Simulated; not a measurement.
The reference is P in the black-P type structure (space group Cmce, No. 64; a = 3.350 Å, b = 9.898 Å, c = 3.827 Å; layered, stacked along the Cartesian y axis).

Method: PBEsol-D3(BJ) (PAW, scalar-relativistic without spin-orbit coupling).

Before the change:

The volume per atom is 15.86 Å³. At this level the relaxed cell is metallic and much too dense, with c far too short: real black phosphorus is a semiconductor. The changes below are those of this compressed state.

The change: the layers are restacked (one layer a cell, next layer shifted by [0, 1/2], start Cccm; a/√3 is a third of the long diagonal of a hexagonal layer's cell, and shifts in brackets are in units of the in-plane vectors) and relaxed.

Starting cell:

```
CELL_PARAMETERS angstrom
     -3.34991     0.00000     0.00000
      0.00000    -3.82668     0.00000
      0.00000     1.91334     4.94909
ATOMIC_POSITIONS crystal
  P  0.00000 0.94317 0.00000
  P  0.50000 0.55683 0.00000
  P  0.00000 0.27919 0.44472
  P  0.50000 0.66553 0.44472
```

### Question
Predict the new energy relative to the base.

### Answer
The energy grows by 0.01 eV/atom (to 0.01 eV only: unlike meshes or grids).

### Question
Predict the gap between layers after the change.

### Answer
The gap between layers is 2.76 Å.

### Question
Predict the new volume per atom.

### Answer
The volume per atom shrinks by 0.14 Å³ (15.86 Å³ → 15.72 Å³).

No phonon test of stability was made.
